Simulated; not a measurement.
**What biaxial strain +1.13 %, plane normal [001], relaxed out of plane does to Rb2InAgF6**

Start from Rb₂InAgF₆ (space group Fm-3m, No. 225; a = 8.9166 Å; a cell from a computed database, its experimental status unchecked). Axes: x, y, z lie along the cube axes.

It is then changed as follows: biaxial strain +1.13 %, plane normal [001], relaxed out of plane (Cartesian); in-plane vectors clamped, the third vector and the atoms free.

Method: r2SCAN/PAW, no spin-orbit coupling. k-mesh 7×7×7 (Γ-centred); smearing 0.05 eV (Fermi–Dirac).

```csv
quantity,base,changed,shift
volume per atom,17.72 Å³,17.96 Å³,+0.24 Å³
energy relative to the base (free energy F),0 meV/atom,+1.2 meV/atom,+1.2 meV/atom
"pressure (mean of the normal stresses, compression positive)",0.00 GPa,-0.61 GPa,-0.61 GPa
band gap,2.35 eV,2.31 eV,-0.04 eV
gap character,"nearly direct: valence-band top at X, only 0.002 eV above Γ; conduction-band bottom at Γ",direct at Γ,valence-band top moves from X to Γ
electron mass,0.47 mₑ (at Γ),0.47 mₑ (at Γ),–
"valence-band top at Γ (three highest levels, from the VBM)",–,"0.00, -0.17, -1.09 eV",–
out-of-plane strain,–,-0.89 %,–
ratio −ε⊥/ε∥,–,0.79,–
mean in-plane stress (compression positive),–,-0.9 GPa,–
```

Effective masses come from finite differences of ±0.01 Å⁻¹. Whether these cells are dynamically stable was not tested. Labels are those of the standard path for the cell's own space group.
